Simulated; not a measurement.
## By hand: energy of the free GeSe(100) layer (cell A) over GeSe (Pnma)

We look at the energy of the free GeSe(100) layer (cell A) over GeSe (Pnma). Reaction: 2 GeSe (Pnma) → cell A. A negative value means that the right-hand side lies lower. The value is per atom of the right-hand side.

A: a layer of GeSe (Pnma), 4 atoms, rectangular cell of 3.88 × 4.43 Å (17.2 Å²), symmetry Pmn2₁, 2.5 Å thick under 16 Å of vacuum, in-plane vectors held at the crystal's; planes from bottom to top: GeSe × 2; all atoms within 0.5 Å of the crystal's sites, so no reconstruction; spin state with PBE: run without spin.

Setting: static, neutral cells (PAW) whose structures rest at the PBE+D3(BJ) level. The program runs with its PAW set soft_1. Other levels take these structures. The lattices are those relaxed with PBE+D3(BJ), so at other levels the solids can be strained. A dispersion term (D3(BJ), or D4 for r2SCAN) was computed beside these levels and is taken off wherever the name lacks it.

Total energies of the cells in eV, at zero smearing width. They compare only within one column; the weights balance every element.

```csv
cell,atoms,weight,PBE
A: GeSe(100) layer,4,+1,-19528.95411
GeSe (Pnma),8,−1/2,-39058.10873
```

PBE: (-19528.95411) − 1/2 × (-39058.10873) = 0.100 eV; dividing by 4 atoms gives 25 meV/atom. This is PBE without dispersion, which misses most of the binding between the layers, so it is far too low as an exfoliation energy; the D3(BJ) term raises it several-fold.
